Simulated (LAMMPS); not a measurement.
LAMMPS 22 Jul 2025, classical MD, SNAP (Cu_Zuo_JPCA2020.snapcoeff): Cu, 864 atoms.

| Item | Value |
|---|---|
| task | MD, nve |
| potential | SNAP, Cu_Zuo_JPCA2020.snapcoeff Cu_Zuo_JPCA2020.snapparam |
| copies of the repeat unit | 6×6×6 |
| shape (slab and sphere leave vacuum in the box) | bulk |
| steps | 400 |
| timestep | 1 fs |
| thermo | 50 |
| newton | on (default) |
| atom_modify sort (bins of 2 Å where set) | 1000 (default) |
| comm_style | brick (default) |
| box | 21.7 × 21.7 × 21.7 Å |
| start | generated fcc lattice, warmed in an untimed run |

All runs start from one configuration, warmed at this fixed volume for 300 steps under a thermostat at 300 K. The run at a skin of 2 Å has a mean temperature of 298 K and a mean pressure of 4.0 GPa.

Single runs; times are not shown.

With neigh_modify every 1 delay 0 check yes, skins of 0.1, 0.3, 0.5, 1, 1.5, 2, 3 Å were run. Further schedules:
- skin 2 Å, every 10 delay 0 check yes
- skin 1 Å, every 20 delay 0 check no
- skin 2 Å, every 1 delay 10 check yes
- skin 0.3 Å, every 10 delay 0 check yes
- skin 0.3 Å, every 100 delay 0 check no
- skin 1 Å, every 100 delay 0 check no
- skin 2 Å, every 20 delay 0 check no

A schedule rebuilds too seldom if it shows a dangerous build, rebuilds less often than the check at every step does at that skin, or fails.

Task: Which schedules can miss pairs here, and how do rebuilds depend on the skin?

Result: With the check at every step the rebuilds are 60 at 0.1 Å, 20 at 0.3 Å, 12 at 0.5 Å, 1 at 1 Å, 0 at 1.5 Å, 0 at 2 Å, 0 at 3 Å. Too seldom: skin 0.3 Å, every 10 delay 0 check yes (narrowly, 19 rebuilds against 20); skin 0.3 Å, every 100 delay 0 check no (4 against 20).

| setting | rebuilds | dangerous builds | list entries an atom | change of the total energy (meV/atom) |
|---|---|---|---|---|
| skin 0.1 Å, every 1 delay 0 check yes | 60 | — | 18.2 | under 0.001 |
| skin 0.3 Å, every 1 delay 0 check yes | 20 | — | 27.1 | under 0.001 |
| skin 0.5 Å, every 1 delay 0 check yes | 12 | — | 40.9 | under 0.001 |
| skin 1 Å, every 1 delay 0 check yes | 1 | — | 47.3 | under 0.001 |
| skin 1.5 Å, every 1 delay 0 check yes | 0 | — | 57.1 | under 0.001 |
| skin 2 Å, every 1 delay 0 check yes | 0 | — | 78.4 | under 0.001 |
| skin 3 Å, every 1 delay 0 check yes | 0 | — | 135 | under 0.001 |
| skin 2 Å, every 10 delay 0 check yes | 0 | 0 | 78.4 | under 0.001 |
| skin 1 Å, every 20 delay 0 check no | 20 | not counted | 47.3 | under 0.001 |
| skin 2 Å, every 1 delay 10 check yes | 0 | 0 | 78.4 | under 0.001 |
| skin 0.3 Å, every 10 delay 0 check yes | 19 | 0 | 27.2 | under 0.001 |
| skin 0.3 Å, every 100 delay 0 check no | 4 | not counted | 27.2 | under 0.001 |
| skin 1 Å, every 100 delay 0 check no | 4 | not counted | 47.3 | under 0.001 |
| skin 2 Å, every 20 delay 0 check no | 20 | not counted | 78.4 | under 0.001 |

Where the energy changes as in the checked runs, the late rebuilds cost nothing that shows in this run. List entries are as LAMMPS prints them (Ave neighs/atom).
